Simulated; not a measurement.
Slab thickness and the (100) surface of LaB6: the same face, mesh and vacuum, all atoms relaxed in the 1x1 cell under the symmetry of the ideal cut; the real face may buckle or reconstruct. The cut runs through the B6 octahedra and leaves no La outermost: the top face ends in single B apex atoms, the bottom face in a plane of four B atoms per cell, and γ is the mean over these two unlike faces. The LaB6 (100) face used in electron emitters ends in La instead and has a much lower work function.

These are PBE (plane waves to 420 eV, PAW) values and carry that method's errors.

```json
[
 {"atoms": "21", "thickness (Å)": "11.2", "γ (J/m²)": "(withheld)", "work function, top face (eV)": "(withheld)", "rough cost": "very roughly 3 core-minutes"},
 {"atoms": "28", "thickness (Å)": "15.3", "γ (J/m²)": "3.40", "work function, top face (eV)": "(withheld)", "rough cost": "roughly 4 core-minutes"},
 {"atoms": "35", "thickness (Å)": "19.5", "γ (J/m²)": "3.40", "work function, top face (eV)": "5.58", "rough cost": "around 7 core-minutes (rough)"},
 {"atoms": "49", "thickness (Å)": "27.8", "γ (J/m²)": "3.40", "work function, top face (eV)": "5.58", "rough cost": "around 14 core-minutes (rough)"}
]
```

Problem. Complete the blanks.

Solution. 
- 21, γ (J/m²): 3.39
- 21, work function, top face (eV): 5.59
- 28, work function, top face (eV): 5.57
